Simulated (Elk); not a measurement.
Elk run on Cu (Fm-3m, 1 atom in the cell): self-consistent single point.

Method of the run: PBE, all-electron FP-LAPW, Elk's shipped species files, APW+lo basis with extra local orbitals in Elk 10.2.4.

```yaml
crystal:
  lattice:
    - [0.00000, 1.77083, 1.77083]
    - [1.77083, 0.00000, 1.77083]
    - [1.77083, 1.77083, 0.00000]
  atoms:
    - { symbol: Cu, position: [0.00000, 0.00000, 0.00000] }
```

Reference input (self-consistent single point, DFT, PBE, all-electron FP-LAPW, Elk's shipped species files, APW+lo basis with extra local orbitals): xctype = 20; rgkmax = 8; stype = 1; swidth = 0.00499791 Ha; ngridk = 11 11 11; vkloff = 0.5 0.5 0.5; gmaxvr = 14 1/bohr; nxlo = 2; lorbcnd = true; rmtscf = 0.92; lmaxi = 3; maxscl = 100. This run's input differs from it in these lines:

```diff
@@ -51,3 +51,3 @@
 ngridk
-  11 11 11
+  15 15 15
```

Log, with long lists cut:

```
│ Self-consistent loop started │
│ Loop number : 1 │
 total energy                :     -1644.18668269
│ Loop number : 2 │
 total energy                :     -1644.80977790
RMS change in Kohn-Sham potential (target) :   0.4162032903     (  0.1000000000E-05)
Absolute change in total energy (target)   :   0.6230952015     (  0.1000000000E-03)
│ Loop number : 3 │
 total energy                :     -1646.72696162
RMS change in Kohn-Sham potential (target) :   0.3479494557     (  0.1000000000E-05)
Absolute change in total energy (target)   :    2.072957525     (  0.1000000000E-03)
│ Loop number : 4 │
   [... lines left out ...]
Absolute change in total energy (target)   :   0.1425404656E-02 (  0.1000000000E-03)
│ Loop number : 13 │
 total energy                :     -1655.09515682
RMS change in Kohn-Sham potential (target) :   0.1555578997E-05 (  0.1000000000E-05)
Absolute change in total energy (target)   :   0.2758653823E-03 (  0.1000000000E-03)
│ Loop number : 14 │
 total energy                :     -1655.09512034
RMS change in Kohn-Sham potential (target) :   0.3946989183E-06 (  0.1000000000E-05)
Absolute change in total energy (target)   :   0.3248381586E-04 (  0.1000000000E-03)
Convergence targets achieved

│ Loop number : 15 │

Energies :
 Fermi                       :     0.303367086288
 total energy                :     -1655.09510852

Density of states at Fermi energy :    6.961617188
 (states/Hartree/unit cell)

Estimated indirect band gap :   0.1797462966E-02
 from k-point    121 to k-point    231
Estimated direct band gap   :   0.6293721321E-01
 at k-point     35

Charges :
 core                        :    12.00000000
 valence                     :    17.00000000
 interstitial                :    1.083806314
 muffin-tins (core leakage)
  species :    1 (Cu)
   atom    1                 :    27.91619369     (  0.4685607379E-03)
 total in muffin-tins        :    27.91619369
 total calculated charge     :    28.99487485
 total charge                :    29.00000000
 error                       :   0.5125150067E-02

│ Self-consistent loop stopped │
```

The run converged in 15 iterations. The count includes the last loop, which Elk runs after its targets are met. Against the reference run the total energy goes up by 1.7 meV/atom.

The starting cell comes from a database of computed structures (which also holds hypothetical and non-ambient phases and stackings), without a prior relaxation at this level. Its lattice was rescaled by a random factor within 2.5 % of one. Spin polarisation is off. Values depend on the basis (sphere radii, cutoffs, local orbitals), which need not be converged. The log's line on a gap gives a spacing of levels on this mesh, which the program prints for metals too.
